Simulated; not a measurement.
Consider a 32-atom cell of (Si,Ge) started in the hexagonal diamond (lonsdaleite) structure, site fractions Si 0.750, Ge 0.250, short-range order 0.00 in the first shell of the mixed sites (0 is random, a negative value favours unlike neighbours), space group P1 at the end. Its relaxed geometry (PBE):

```
CELL_PARAMETERS angstrom
      0.00133    -6.74667    -6.43806
     -0.00119     6.74532    -6.43664
      7.79376    -0.00078     6.43726
ATOMIC_POSITIONS crystal
  Si 0.67745 0.51220 0.25120
  Si 0.30762 0.63423 0.00006
  Ge 0.79850 0.13350 0.99640
  Si 0.42468 0.25774 0.74856
  Si 0.55103 0.88562 0.49838
  Ge 0.04961 0.38676 0.50525
  Si 0.18338 0.01178 0.25464
  Si 0.92300 0.75921 0.74573
  Si 0.45061 0.11613 0.50245
  Ge 0.07988 0.24204 0.25246
  Si 0.57282 0.73986 0.25074
  Ge 0.19928 0.86477 0.99858
  Si 0.32483 0.48704 0.75261
  Si 0.82028 0.98562 0.74393
  Si 0.94655 0.61813 0.49995
  Si 0.69116 0.36465 0.99901
  Si 0.63446 0.30144 0.50004
  Si 0.26943 0.43096 0.25485
  Si 0.75476 0.92963 0.25148
  Si 0.38714 0.05739 0.00053
  Ge 0.50891 0.67684 0.74918
  Si 0.00861 0.16875 0.74478
  Si 0.13691 0.80093 0.50277
  Ge 0.88061 0.54932 0.99606
  Si 0.49416 0.32479 0.25242
  Ge 0.11913 0.44362 0.99820
  Si 0.61224 0.94970 0.00346
  Si 0.23987 0.07086 0.74828
  Si 0.36389 0.70048 0.49741
  Si 0.85998 0.19512 0.50136
  Ge 0.98990 0.82902 0.25474
  Si 0.73933 0.57188 0.74448
```

The mixing enthalpy is taken against the end members in the hexagonal diamond (lonsdaleite) type (which need not be the stable form of Si and Ge), relaxed in the same cell and mesh.

Levels used, each named beside its values: PBE (plane waves to 420 eV, PAW); PBE with spin-orbit coupling (plane waves to 420 eV, PAW); HSE06 (plane waves to 420 eV, PAW). Geometries and values that name no level are of the first. Values not marked SOC have no spin–orbit coupling; PBE gaps are too small against experiment. Its k-point mesh 3×3×3, Fermi–Dirac width 0.01 eV. HSE06 ran on meshes of its own (2×2×2); its gap is the one on that mesh, and points off the mesh may lower it.

```tsv
end member	weight	volume per atom (Å³)
Si	0.750	20.44
Ge	0.250	23.87
```

**Question.** Work out the alloy's volume and bond lengths from the relaxed geometry above, and predict its mixing enthalpy and gap.

**Answer.** The volume per atom comes out as 21.15 Å³ and the Si–Si bonds is 2.372 Å on average, from 2.349 to 2.394 (36). The Ge–Si bonds comes out as 2.419 Å on average, from 2.400 to 2.437 (24), the Ge–Ge bonds is 2.467 Å on average, from 2.463 to 2.470 (4) and the mixing enthalpy per site of the mixed sublattice comes out as 11 meV. The departure of the mean lattice parameter from Vegard's line is -0.2 % and the PBE gap over the mesh and listed points off it is 0.38 eV. The HSE06 gap (2×2×2 mesh) is 0.91 eV and the PBE+SOC gap over the mesh and listed points off it comes out as 0.34 eV.
